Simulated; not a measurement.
# The (11-20) surface of hcp Zr in its 1x1 cell, outermost plane spacing 1.62 Å in the ideal cut

Calculation: PBE (plane waves to 420 eV, PAW).

Set-up: 14 atoms, 9.7 Å thick at the start (thin: gaps and levels are the slab's own); mesh 7x7x1; 0.1 eV smearing; dipole correction on; all atoms relaxed; start symmetry kept, larger cells not searched; no spin, no spin-orbit, no U.

```yaml
surface energy (mean of both faces): 1.68 J/m^2
surface_energy_before_relaxation: 1.77 J/m²
work_function_of_the_top_face: 3.17 eV
energy_released_by_relaxation: 0.36 eV
cost: roughly 6 core-minutes
```
